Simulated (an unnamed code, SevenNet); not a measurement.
CdI₂ (P3m1, No. 156, 9 atoms in the cell; start mp-570437; another space group than a measured phase of this formula): properties by level of theory

| level (code) | lattice constant a (Å) | lattice parameter c (Å) |
|---|---|---|
| SevenNet-0 | 4.337 | 23.377 |
| SevenNet-l3i5 | 4.337 | 23.240 |
| LDA (unnamed code) | 4.164 | 19.971 |
| PBE (unnamed code) | (withheld) | 23.223 |
| PBEsol (unnamed code) | 4.221 | (withheld) |
| PBE-D4 (unnamed code) | 4.240 | (withheld) |

Question: Fill in the missing entries.

Answer: 
- PBE (unnamed code), lattice constant a (Å): 4.330
- PBEsol (unnamed code), lattice parameter c (Å): 20.913
- PBE-D4 (unnamed code), lattice parameter c (Å): 20.438

Caveats: the relaxation could not lower the start's symmetry, so the cell can be a saddle point above a distorted one (SevenNet-0, SevenNet-l3i5, LDA, PBE, PBEsol, PBE-D4). The unnamed code's density-functional and Hartree–Fock values are scalar-relativistic unless marked +SOC, with PAW data made under PBE.

Static lattice: no zero-point or thermal effects.

A start named mp-… is a Materials Project structure, which need not be a measured phase.
